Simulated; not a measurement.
# The dispersion tail between sheets: SnSe2 on SnSe2

Two rigid sheets, SnSe2 (1T) above SnSe2 (1T) (upper sheet straight over the lower one, metal over metal), each with the shape of the free sheet, in a cell of 12.67 Å² and 32 Å height. The binding is the energy over the separate sheets in the same cell, negative where they attract. The registry is imposed and needn't be the lowest. Computed with PBE with D3(BJ) dispersion (plane waves to 420 eV, PAW). All rows share a 12×12×1 k mesh and Fermi-Dirac smearing of 0.05 eV (energies taken to zero smearing), without spin polarisation or spin-orbit coupling. D is the distance between the sheets' middle planes. A pairwise dispersion term between thin sheets far apart falls as D⁻⁴, and each sheet also meets the other's periodic image at 32 Å - D, so the binding should be a line through zero in x = 10⁴·[D⁻⁴ + (32 - D)⁻⁴]. The D3 term is pairwise, without screening or many-body terms, which change the tail of real sheets.

| x (Å⁻⁴) | binding (meV/Å²) | D (Å) |
|---|---|---|
| 2.663 | ? | 7.85 |
| 2.089 | -6.00 | 8.35 |
| 1.665 | -4.35 | 8.85 |
| 1.346 | -3.23 | 9.35 |
| 0.917 | -1.92 | 10.35 |
| 0.658 | -1.25 | 11.35 |

Taking a straight line for binding over the 5 complete rows: With u = x - 1.3, the rows have u = 0.7890, 0.3650, 0.0460, -0.3830, -0.6420. Means: u 0.035000, binding -3.350. About the means, the sum of products is -4.3462 and the sum of squares of u is 1.3106; the slope is their ratio. Least squares gives binding = -3.234 - 3.3162·u. Residuals (row less fit): -0.150, 0.094, 0.157, 0.044, -0.145; standard error 0.162 (degrees of freedom: 3). The line's value at x = 0 is 1.08 meV/Å², where the pure form has zero; the sheets' thickness and shorter-ranged terms bend the rows away from it.

**Question.** Predict the withheld binding at x = 2.663 from the fit, and compare with the calculation.

**Answer.** u = 1.3630, so binding = -3.234 - 3.3162 × 1.3630 = -7.754 meV/Å². The calculation gives -8.42 meV/Å², 0.666 meV/Å² below the prediction (9.3 % of the range of binding in the table). The row lies outside the fitted rows, so this is an extrapolation.

Closer gaps and one wider gap were run too and aren't shown. The withheld row is the closest shown. Only series that bind by over 0.15 meV/Å² in every row, and that the line meets within 4 % of their range, are tabulated.

Each row is one calculation, so residuals can be the form's limits or numerical noise.
